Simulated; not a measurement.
## Fault energy of cubic Ni on sliding a {111} slip plane along <112>

Cell of 9 layers at fixed height, atoms free along the normal alone. Materials are held in the type named, stable or not.

Computed with PBE (plane waves to 420 eV, PAW). No spin–orbit coupling.

| slide (a/6<112>) | γ (mJ/m²) |
|---|---|
| 0.2 | 105 |
| 0.4 | 255 |
| 0.5 | 295 |
| 1.25 | 350 |
